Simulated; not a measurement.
Consider Hf vacancy in HfC (Fm-3m), neutral cell. Computed with PBE, PAW (plane waves to 420 eV).

Settings: 64 host sites, the relaxed PBE lattice, a 2×2×2 k-point mesh shifted by half a step, smearing 0.10 eV, spin-restricted, no image-charge correction. Energies are static. Spin-orbit coupling is left out. Forms of the defect that were not tried may lie lower. The start lies 0.51 eV above the lowest site run (PBE).

Barriers: single points on a 3×3×3 k-point mesh shifted by half a step at the bands' geometries.

The step: a nearby Hf atom hops onto the vacant site; the atom moves 3.23 Å along (0.00, -0.49, -0.49) of the unit cell; the moving atom starts with neighbours 2 C at 2.31, 2 C at 2.32, 2 C at 2.35 Å and ends with 2 C at 2.31, 2 C at 2.32, 2 C at 2.35 Å.

### Question
What is the computed migration barrier of this step (PBE, PAW)?

### Answer
5.68 eV, the same both ways. At the saddle the moving atom has neighbours 2 C at 2.03, 2 C at 2.57 Å. The saddle point's order was not checked, and it lies on a symmetry element of the cell, where a band can be held.
